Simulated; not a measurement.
Consider the strain energy of ZnS, cell A over cell B. The value is E(A) − E(B), in meV per atom.

A: ZnS (wurtzite, P6₃mc), 4 atoms in the cell, strained: lattice held at the given values, k-point mesh 9×9×5 on the run's own vectors.
```yaml
crystal:
  lattice:
    - [3.95803, 0.00000, 0.00000]
    - [-1.97902, 3.42776, 0.00000]
    - [0.00000, 0.00000, 6.11322]
  atoms:
    - { symbol: Zn, position: [0.33333, 0.66667, 0.99507] }
    - { symbol: Zn, position: [0.66667, 0.33333, 0.49507] }
    - { symbol: S, position: [0.33333, 0.66667, 0.37993] }
    - { symbol: S, position: [0.66667, 0.33333, 0.87993] }
```

B: ZnS (wurtzite, P6₃mc), 4 atoms in the cell, strained: lattice held at the given values, k-point mesh 9×9×5 on the run's own vectors.
```
CELL_PARAMETERS angstrom
      3.80580     0.00000     0.00000
     -1.90290     3.29592     0.00000
      0.00000     0.00000     6.23798
ATOMIC_POSITIONS crystal
  Zn 0.33333 0.66667 0.00019
  Zn 0.66667 0.33333 0.50019
  S  0.33333 0.66667 0.37481
  S  0.66667 0.33333 0.87481
```

Computed with an electronic-structure code (plane waves, PAW), the program's default PAW set, cutoff 420 eV, 500 eV for r2SCAN. The structures are at rest with PBE, within the held lattices; other levels are single points on them. HSE06 runs on coarser k-point meshes, mended by the PBE difference between the two meshes. Neutral cells; Fermi-Dirac smearing of at most 0.05 eV in the solids, energies taken to zero width. The lattices are those relaxed with PBE or held as stated, so at other levels the solids can be strained, which adds to the spread. A dispersion term (D3(BJ), or D4 for r2SCAN) was computed beside these levels and is taken off wherever the name lacks it. Static lattices, no vibrational contributions.

Question: Estimate the value that PBE returns for this input.

Answer: 12 meV/atom for A less B, so ZnS (wurtzite, P6₃mc) (B) lies lower.

Question: List the value at the remaining levels and say how far they part.

Answer: 
```tsv
Level	value (meV/atom)	less PBE
r2SCAN	29	17
HSE06	17	5
```

The levels span 17 meV/atom, from PBE (12) to r2SCAN (29).

The program is a first-principles code.
